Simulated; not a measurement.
Bader charge (e) of the atoms of the slab's upper half, from the top down, for a constructed model of the (110) surface of bcc W, a pseudomorphic layer of Re in the host's stacking (bottom of the slab: a bare face, its two planes held).

Computed with PBE (plane waves to 420 eV, PAW).

Set-up: 7 atoms, 14.1 Å thick at the start with caps and adatoms; mesh 14x14x1; 0.1 eV smearing; dipole correction on; 2 atoms held, the rest relaxed; symmetry of the start imposed; no spin, no spin-orbit, no U. It is one candidate, not shown to be the stable structure of the face.

Task: The atoms and their depths (Å) are Re7 0.00, W6 2.10, W5 4.37, W4 6.63. Give the Bader charge (e) of each.

Result: Re7 -0.26, W6 0.26, W5 -0.02, W4 0.02.
